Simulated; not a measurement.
Take CdSe in the wurtzite structure (space group P6_3mc, No. 186; a = 4.383 Å, c = 7.154 Å) as the base. Axes: x lies along a and z along c of the hexagonal cell.

Calculations: PBE, no SOC.

Before the change:

Valence-band top at Γ: 0.00, 0.00, -0.04 eV
Band gap: 0.54 eV
Shortest interatomic distance: 2.682 Å

Modification: a free-standing slab of 1 layer (4 atoms, 4 a layer) is cut normal to the y axis, with 15 Å of vacuum and the in-plane cell held at bulk.

**Question.** How does this affect the valence-band top at Γ?

**Answer.** The valence-band top at Γ (three highest levels, from the VBM) changes from 0.00, 0.00, -0.04 eV to 0.00, -0.57, -1.06 eV.

**Question.** What happens to the band gap?

**Answer.** The band gap goes up by 1.16 eV to 1.70 eV.

**Question.** Predict the new shortest interatomic distance.

**Answer.** The shortest interatomic distance drops by 0.078 Å to 2.604 Å.

**Question.** Estimate the effect on the gap character.

**Answer.** The gap character comes out as direct at Γ.

Stability against distortions was not tested. Labels are those of the standard path for the cell's own space group.
